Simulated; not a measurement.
The parent structure is a 30-atom supercell of PtS$_{2}$ in the CdI2 type structure (space group P-3m1, No. 164; a = 3.559 Å, c = 4.385 Å; layered) at its relaxed geometry. At this level the layers are pulled much closer together than in real PtS$_{2}$, whose c axis is clearly longer, and the host comes out without a gap.

Level of theory: PBEsol-D3(BJ), spin-orbit coupling left out.

One neutral defect a cell, atoms relaxed at fixed cell.

One change was made to it. Results:

```json
[
 {"quantity": "largest displacement of a host atom from its site in the perfect cell", "base": "–", "after": "0.20 Å"},
 {"quantity": "pressure", "base": "0.0 GPa", "after": "1.9 GPa"}
]
```

**Question.** Which of these changes matches the shifts?
A. Pt vacancy, symmetric start
B. Bi on a Pt site
C. Hg on a Pt site

**Answer.** C, Hg on a Pt site. For comparison, the pressure in the other runs: Bi on a Pt site gives 3.6 GPa; Pt vacancy, symmetric start gives -1.4 GPa.

In so small a cell the defect repeats every few ångströms: this is an ordered compound, not a dilute defect. Defects with a symmetric start kept the site's symmetry and may sit on a saddle; the others started slightly shaken. The final runs are not spin-polarised.
